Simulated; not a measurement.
Hypothetical Fm-3m MoTe2: Mo vacancy, symmetric start

Start from a 12-atom supercell of MoTe2 (space group Fm-3m, No. 225; a = 6.658 Å; a hypothetical phase, not in the database extracts checked) at its relaxed geometry.

It is then changed as follows: one Mo atom is removed, atoms relaxed at fixed cell.

Calculations: plane-wave PAW DFT at the PBE level (unnamed code 420 eV), no spin-orbit coupling. Γ-centred 5×5×5 mesh, Fermi–Dirac width 0.05 eV.

The pressure grows by 1.2 GPa (-0.4 GPa → 0.8 GPa) and the energy gained by relaxation amounts to 0.12 eV. The largest displacement of a host atom from its site in the perfect cell comes out as 0.06 Å.

Final structure:

```
CELL_PARAMETERS angstrom
     -6.65758     0.00000     0.00000
      0.00000     0.00000     6.65758
      0.00000     6.65758     0.00000
ATOMIC_POSITIONS crystal
  Mo 0.50000 0.00000 0.50000
  Mo 0.50000 0.50000 0.00000
  Mo 0.00000 0.50000 0.50000
  Te 0.74475 0.25525 0.25525
  Te 0.25525 0.25525 0.74475
  Te 0.25525 0.74475 0.25525
  Te 0.74475 0.74475 0.74475
  Te 0.25525 0.74475 0.74475
  Te 0.74475 0.74475 0.25525
  Te 0.74475 0.25525 0.74475
  Te 0.25525 0.25525 0.25525
```

In so small a cell the defect repeats every few ångströms: this is an ordered compound, not a dilute defect. The defect started on the symmetric site and kept its symmetry, so it may sit on a saddle. All final runs are without spin polarisation. Mo3Te8 and MoTe2 have a high density of states at the Fermi level and may be magnetic at this level. The defect cell is not spin-polarised.
